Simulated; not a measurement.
The reference is Au in the fcc (Cu type) structure (space group Fm-3m, No. 225; a = 4.124 Å).

The other end (x = 1) is Cu in the fcc (Cu type) structure (space group Fm-3m, No. 225): 11.44 Å³/atom, gap zero.

Method: r2SCAN, without spin-orbit coupling.

For the base:

```
Property           Result
---------------  --------
Volume per atom  17.54 Å³
```

Modification: Cu replaces 50.0 % of the Au, ordered in a cell of 4 atoms (starting symmetry I4_1/amd) and fully relaxed.

Tabulated Pauling electronegativity and covalent radius: Au 2.54, 1.36 Å; Cu 1.90, 1.32 Å.

Starting cell:

```yaml
crystal:
  lattice:
    - [0.00000, -3.86977, 0.00000]
    - [0.00000, 0.00000, -3.86977]
    - [3.86977, 1.93488, 1.93488]
  atoms:
    - { symbol: Cu, position: [0.00000, 0.00000, 0.00000] }
    - { symbol: Au, position: [0.50000, 0.50000, 0.00000] }
    - { symbol: Au, position: [0.75000, 0.25000, 0.50000] }
    - { symbol: Cu, position: [0.25000, 0.75000, 0.50000] }
```

Predict the new mixing energy and volume per atom.

The mixing energy is -0.03 eV/atom (to 0.01 eV only: unlike meshes or grids); the volume per atom drops by 2.893 Å³ (17.54 Å³ → 14.64 Å³).

These are small ordered cells, not random alloys; other orderings at the same x differ. Whether these cells are dynamically stable was not tested. All final runs are without spin polarisation.
